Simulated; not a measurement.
# Effect of Fe → Be on Fe3PtN

The parent structure is Fe$_{3}$PtN in the anti-perovskite structure (space group Pm-3m, No. 221; a = 3.7962 Å; ferromagnetic; a cell from a computed database, its experimental status unchecked).

Perturbation: Be takes the place of Fe on all its sites; the structure is relaxed again.

Computed with PBEsol, PAW, 420 eV (no spin-orbit coupling). k-mesh 13×13×13 (Γ-centred); smearing 0.05 eV (Fermi–Dirac), for the changed cell.

```yaml
volume_per_atom: 8.95 Å³ (base 10.94 Å³)
density: 8.76 g/cm³ (base 11.43 g/cm³)
lattice_parameter_a: 3.550 Å (base 3.796 Å)
space_group: Pm-3m (No. 221) (base Pm-3m (No. 221))
shortest_interatomic_distance: 1.775 Å (base 1.898 Å)
band_gap: zero (base zero)
```

Final structure:

```
CELL_PARAMETERS angstrom
      3.55044     0.00000     0.00000
      0.00000     3.55044     0.00000
      0.00000     0.00000     3.55044
ATOMIC_POSITIONS crystal
  Be 0.00000 0.50000 0.50000
  Be 0.50000 0.00000 0.50000
  Be 0.50000 0.50000 0.00000
  Pt 0.00000 0.00000 0.00000
  N  0.50000 0.50000 0.50000
```

The magnetic state is the one reached from the starting moments; the real material's order can differ, and small cells can't hold many antiferromagnetic ones. Whether these cells are dynamically stable was not tested. As relaxed here, Be3PtN is a hypothetical phase, not in the database extracts checked. Spin-polarised in the final run: base; the other runs are not. An odd electron count without spin: Be3PtN.
